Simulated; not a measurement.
The reference is BeSe in the zinc blende structure (space group F-43m, No. 216; a = 5.1778 Å). Axes: x, y, z lie along the cube axes.

The values are results of DFT with PBE, PAW potentials and a 420 eV plane-wave cutoff, no spin-orbit coupling, not measurements.

It is then changed as follows: tensor shear ε_yz = +1.03 % (engineering shear γ = 0.0206), atoms relaxed at fixed cell.

### Question
Predict the stress tensor and what it implies for the stiffness.

### Answer
Stress of the strained cell less that of the base (GPa, compression positive):
```
   0.00    0.00    0.00
   0.00    0.03   -1.36
   0.00   -1.36    0.03
```

Then −Δσ/γ with γ = 2ε = 0.0206 gives relaxed-ion elastic constants: C44 ≈ 66 GPa.

Whether these cells are dynamically stable was not tested.
